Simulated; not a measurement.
**Response to strain in W3N4**

The parent structure is W$_{3}$N$_{4}$ (space group Pm-3m, No. 221).

```
W3N4
1.0
    4.21545     0.00000     0.00000
    0.00000     4.21545     0.00000
    0.00000     0.00000     4.21545
N W
4 3
Direct
  0.50000   0.50000   0.50000
  0.50000   0.00000   0.00000
  0.00000   0.50000   0.00000
  0.00000   0.00000   0.50000
  0.50000   0.50000   0.00000
  0.00000   0.50000   0.50000
  0.50000   0.00000   0.50000
```

Cartesian axes are those of the cell as printed.

Strains are applied to the cell and any free atomic positions relax; under biaxial strain the out-of-plane vector relaxes too; under stress the whole cell relaxes.

Computed with PBE, no spin-orbit coupling.

Notes on the quantities. energy relative to the base: free energy F; pressure: mean of the normal stresses, compression positive.

```json
[
 {"change": "base", "energy relative to the base": "0 meV/atom", "shortest interatomic distance": "2.108 Å", "pressure": "0.0 GPa", "space group": "Pm-3m (No. 221)"},
 {"change": "biaxial strain −3.31 %, plane normal [001], relaxed out of plane", "energy relative to the base": "+71 meV/atom", "shortest interatomic distance": "2.038 Å", "pressure": "22.7 GPa", "space group": "P4/mmm (No. 123)"},
 {"change": "uniaxial strain ε_zz = +4.32 %", "energy relative to the base": "+39 meV/atom", "shortest interatomic distance": "2.108 Å", "pressure": "-12.0 GPa", "space group": "P4/mmm (No. 123)"},
 {"change": "uniaxial stress, 3 GPa compression along z", "energy relative to the base": "[?]", "shortest interatomic distance": "[?]", "pressure": "–", "space group": "P4/mmm (No. 123)"},
 {"change": "tensor shear ε_xz = −0.89 %", "energy relative to the base": "+0.5 meV/atom", "shortest interatomic distance": "2.108 Å", "pressure": "0.0 GPa", "space group": "Cmmm (No. 65)"}
]
```

Question: Some entries are withheld; estimate them.

Answer: 
- uniaxial stress, 3 GPa compression along z, energy relative to the base: +0.4 meV/atom
- uniaxial stress, 3 GPa compression along z, shortest interatomic distance: 2.099 Å

Without a gap, meshes like the base's 11×11×11 leave anisotropic stresses uncertain by several tenths of a GPa, and small strain energies with them. Beyond what the load breaks, stability against distortions was not tested. The final runs are not spin-polarised.
